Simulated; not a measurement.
Start from BaSnO$_{3}$ in the cubic perovskite structure (space group Pm-3m, No. 221; a = 4.122 Å). Axes: x, y, z lie along the cube axes.

Modification: biaxial strain +1.43 %, plane normal [001], relaxed out of plane (Cartesian); in-plane vectors clamped, the third vector and the atoms free.

Levels (PAW): PBEsol (420 eV, no spin-orbit coupling); r2SCAN (500 eV, no spin-orbit coupling); HSE06 (420 eV, spin-orbit coupling left out).

At the geometry relaxed with PBEsol, these levels gave the following band gaps, in shuffled order: (a) 1.39 eV, (b) 2.32 eV, (c) 0.60 eV.

Match each gap to its level.

(a) r2SCAN; (b) HSE06; (c) PBEsol.

Single points use the geometry relaxed with PBEsol. HSE06 was sampled on its mesh, a few special points and the semilocal edge points, so its gap is an upper bound. No phonon test of stability was made.
